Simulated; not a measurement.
Seebeck coefficient (μV/K, mean over directions) of p-type CaF$_{2}$ (Fm-3m) against carrier density, PBEsol, rigid bands. Computed gap 7.25 eV; densities at which minority carriers matter at this gap, or further valleys turn the trend, are left out. Conductivity mass 2.0 mₑ (harmonic mean over directions), N_v = 5.1e20 cm⁻³ at 300 K.

```csv
hole density,300 K,500 K
1e16 cm⁻³,1146,1218
1e17 cm⁻³,948,1020
1e18 cm⁻³,749,822
3e18 cm⁻³,655,[?]
1e19 cm⁻³,551,623
3e19 cm⁻³,[?],[?]
1e20 cm⁻³,354,426
3e20 cm⁻³,263,333
1e21 cm⁻³,170,235
```

Task: Some entries are withheld; supply them.

Result: 
- 3e18 cm⁻³, 500 K: 727
- 3e19 cm⁻³, 300 K: 457
- 3e19 cm⁻³, 500 K: 529

Rigid bands with a gap fixed in temperature, one relaxation time for all states, no polarons or phonon drag, and whether or not such doping can be reached. Spin-orbit coupling is left out; where it splits the top of the valence band, N_v and the p-type Seebeck coefficient come out somewhat high without it.
